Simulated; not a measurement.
Starting structure for N on the 1x1 (001) (indexed on the two-atom tetragonal cell) surface of TiAl (cut with top plane Ti), one in a 2x2 cell, started at the site 'hollow Ti-Ti-Ti-Ti over Al at depth 1.9 Å'.

```xyz
21
Lattice="5.6510 0.0000 0.0000 0.0000 5.6510 0.0000 0.0000 0.0000 27.5000" Properties=species:S:1:pos:R:3 pbc="T T T"
Ti     1.4127     1.4127     9.7751
Ti     1.4127     4.2382     9.7751
Ti     4.2382     1.4127     9.7751
Ti     4.2382     4.2382     9.7751
Al     0.0000     0.0000    11.7128
Al     0.0000     2.8255    11.7128
Al     2.8255     0.0000    11.7128
Al     2.8255     2.8255    11.7128
Ti     1.4127     1.4127    13.7500
Ti     1.4127     4.2382    13.7500
Ti     4.2382     1.4127    13.7500
Ti     4.2382     4.2382    13.7500
Al     0.0000     0.0000    15.7872
Al     0.0000     2.8255    15.7872
Al     2.8255     0.0000    15.7872
Al     2.8255     2.8255    15.7872
Ti     1.4127     1.4127    17.7249
Ti     1.4127     4.2382    17.7249
Ti     4.2382     1.4127    17.7249
Ti     4.2382     4.2382    17.7249
N      0.0000     0.0000    19.0049
```

The numbers are results of PBE (plane waves to 420 eV, PAW), not measurements.

Set-up: 21 atoms, 7.9 Å thick at the start under the adsorbate (thin: gaps and levels are the slab's own); mesh 5x5x1; 0.1 eV smearing; dipole correction on; 8 atoms held, the rest relaxed; symmetry of the start imposed; no spin, no spin-orbit, no U, no dispersion correction. Held atoms (counted from 1): 1, 2, 3, 4, 5, 6, 7, 8.

**Question.** Which atoms move most when this structure relaxes, how far, and what energy is gained?

**Answer.** the energy falls by 2.04 eV. At the end it is bonded to Al + 4 Ti. In PBE it is, or lies within 0.03 eV of, the lowest of the starts that converged. Moves over a fifth of the largest (Å, atoms counted from 1):

| atom | Δx | Δy | Δz |
|---|---|---|---|
| N21 | 0.00 | 0.00 | -1.03 |

Path of the relaxation:

| step | E − E_final (eV) | largest force component (eV/Å) |
|---|---|---|
| 1 | 2.038 | 4.232 |
| 2 | 0.851 | 2.958 |
| 3 | 0.279 | 1.165 |
| 4 | 0.112 | 0.481 |
| 5 | 0.041 | 0.253 |
| 6 | 0.007 | 0.110 |
| 7 | 0.001 | 0.035 |
| 8 | 0.000 | 0.008 |
